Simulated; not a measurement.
For SrO2 (strontium peroxide; I4/mmm, No. 139), PBE-D3(BJ) (PAW) gives:

```
Property                    Value
-------------------  ------------
lattice parameter a       3.540 Å
c axis length             6.706 Å
cohesive energy      4.68 eV/atom
```

### Question
What does r²SCAN+rVV10 (plane waves, PAW) give for the same quantities?

### Answer

- lattice constant a: 3.524 Å (shrinks by 0.5 %)
- lattice parameter c: 6.623 Å (drops by 1.2 %)
- cohesive energy: 4.72 eV/atom (rises by 0.04 eV/atom)

Changes are worked out from the printed values.

Unless a cell is named, each level is at its own relaxed cell (PBE-D3(BJ) 14.00, r²SCAN+rVV10 13.71 Å³/atom).

Caveats: the relaxation could not lower the start's symmetry, so the cell can be a saddle point above a distorted one (PBE-D3(BJ), r²SCAN+rVV10). The program's density-functional and Hartree–Fock values are scalar-relativistic unless marked +SOC, with PAW data made under PBE.
